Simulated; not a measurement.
A run: LiTaO3 with a change (pressure 7.5 GPa); PBEsol (plane waves to 420 eV, PAW, spin-orbit coupling left out).

Input:

Input:
```yaml
crystal:
  lattice:
    - [5.3072472586, 0, 0]
    - [0, 5.3072472586, 0]
    - [0, 0, 3.8888454351]
  atoms:
    - { symbol: Li, position: [0, 0.5, 0.5] }
    - { symbol: Li, position: [0.5, 0, 0.5] }
    - { symbol: Ta, position: [0.5, 0.5, 0] }
    - { symbol: Ta, position: [0, 0, 0] }
    - { symbol: O, position: [0.5, 0.5, 0.5] }
    - { symbol: O, position: [0, 0, 0.5] }
    - { symbol: O, position: [0.1722828973, 0.6722828973, 0] }
    - { symbol: O, position: [0.8277171027, 0.3277171027, 0] }
    - { symbol: O, position: [0.3277171027, 0.1722828973, 0] }
    - { symbol: O, position: [0.6722828973, 0.8277171027, 0] }
basis: { ecutwfc: 420, ecutrho_ratio: 4, xc_grid: 2, fft_grid_basis: typed }
kpoints: { mp_grid: { grid: [6, 6, 9] } }
hamiltonian:
  xc: pbesol
  dispersion: none
  pseudopotentials: { kind: paw }
scf: { occupations: { method: fermi_dirac, width: 0.05 } }
relax: { f_tol: 0.01, max_steps: 60, cell: { stress_tol: 0.02, p_target: 7.5 } }
output: { forces: true, stress: true }
checkpoint: { write: state.ck, write_every: 1000 }
```

Output (explanatory and most iteration lines left out):

```
Relaxation: its limit of steps is 60 (relax.max_steps)
Pseudopotential: Li, paw, valence charge 3
Pseudopotential: Ta, paw, valence charge 13
Pseudopotential: O, paw, valence charge 6
Crystal: 10 atoms, lattice volume = 109.537 Å³
Basis set: ecut = 420 eV, 2117 PW (Γ), exchange–correlation on 72×72×54 points (8 copies of the dense FFT grid, shifted against one another)
Bands: 44, of which v1, the nominal top of the filled ones, is band 34 counted from 1 (33 counted from 0)
Symmetry: 16 space group operations
Space group: P4/mbm (ITA 127), of the structure as read, at distance tolerance 4.8e-5 Å
k-points: 50 of 324
Functional: x = pbesol(κ = 0.804, μ = 0.12345679012345678), c = pbesol(β = 0.046)
SCF iter   1: F=—  HF=-23395.454235 eV  |F-HF|=—  |Δ(HF+E_count)|=         —  Δρ=1.91e-2  dr2=3.56e-1  ethr=1.77e-3  ⟨swp⟩=6.3  Hψ=9254  notcnv=0  defer=9
SCF iter   2: F=—  HF=-23395.371958 eV  |F-HF|=—  |Δ(HF+E_count)|=   8.23e-2  Δρ=4.73e-3  dr2=1.34e-2  ethr=5.24e-4  ⟨swp⟩=2.0  Hψ=3851  notcnv=0  defer=182
SCF 1 converged in 8 iterations: F = -23395.368228 eV  dr2 = 3.50e-9
relax step   1: F+E_penalty+E_count = -23395.36822770 eV  Δ(F+E_penalty+E_count) = +0.000e0 eV  max|allowed force component| = 5.050e-5 eV/Å  Δτ_max = 0.0000 Å  P = +4.996 GPa  Ω = 109.537 Å³  (8 SCF iters, dr2 threshold 1.00e-7 eV, accepted)
[... steps on the carried basis left out ...]
relax step   8: F+E_penalty+E_count = -23395.31131077 eV  Δ(F+E_penalty+E_count) = +1.735e-4 eV  max|allowed force component| = 1.456e-4 eV/Å  Δτ_max = 0.0000 Å  P = +7.496 GPa  Ω = 108.079 Å³  stress off target by 4.82e-3 GPa  SCF on the basis re-selected at this cell (its energy is not comparable with the rows above)  (7 SCF iters)
SCF converged after 7 iterations
Free energy (F): -23395.311311 eV
Internal energy: -23395.311311 eV  (E = F + TS)
E sigma→0 (E₀):  -23395.311311 eV
Fermi energy:    9.247388 eV
--- Forces (eV/Å), atoms counted from 1 ---
  atom   1  Li     0.00000000     0.00000000     0.00000000
  atom   2  Li     0.00000000     0.00000000     0.00000000
  atom   3  Ta     0.00000000     0.00000000     0.00000000
  atom   4  Ta     0.00000000     0.00000000     0.00000000
  atom   5  O      0.00000000     0.00000000     0.00000000
  atom   6  O     -0.00000000     0.00000000     0.00000000
  atom   7  O     -0.00014562    -0.00014562     0.00000000
  atom   8  O      0.00014562     0.00014562     0.00000000
  atom   9  O      0.00014562    -0.00014562     0.00000000
  atom  10  O     -0.00014562     0.00014562     0.00000000
--- Stress (GPa, compression-positive) ---
        7.495181       0.000000       0.000000
        0.000000       7.495181       0.000000
        0.000000       0.000000       7.497469
  P = ⅓ Tr σ = 7.4959 GPa (74.959 kbar)
--- Relaxed structure (6 steps of the walk, 6 accepted, 2 SCFs on fresh bases) ---
  cell:  # Å, volume = 108.0790 Å³
    - [5.279893546910836, -2.052824586193119e-34, 0.0]
    - [8.344815391028941e-36, 5.279893546910836, 0.0]
    - [0.0, 0.0, 3.876957944047296]
  atoms:
    - { symbol: Li, position: [-3.6771678713697436e-20, 0.5, 0.49999999999999994] }
    - { symbol: Li, position: [0.5, -3.217521887448528e-20, 0.49999999999999994] }
    - { symbol: Ta, position: [0.5, 0.5, 0.0] }
    - { symbol: Ta, position: [-3.677167871369752e-20, -3.2175218874485315e-20, 0.0] }
    - { symbol: O, position: [0.5, 0.5, 0.49999999999999994] }
    - { symbol: O, position: [-3.6771678713697526e-20, -3.2175218874485285e-20, 0.49999999999999994] }
    - { symbol: O, position: [0.17025352474340644, 0.6702535247434065, 0.0] }
    - { symbol: O, position: [0.8297464752565934, 0.32974647525659356, 0.0] }
    - { symbol: O, position: [0.32974647525659356, 0.17025352474340644, 0.0] }
    - { symbol: O, position: [0.6702535247434065, 0.8297464752565934, 0.0] }
```

Spin-orbit coupling, missing from the scalar runs, can matter with Ta. Load acts through the strain it causes; cell and atoms are relaxed under it. Whether these cells are dynamically stable was not tested. Competing high-pressure phases were not computed. The cell was made from LiTaO$_{3}$ (space group P4/mbm, No. 127; a cell from a computed database, its experimental status unchecked) by this change: pressure 7.5 GPa.
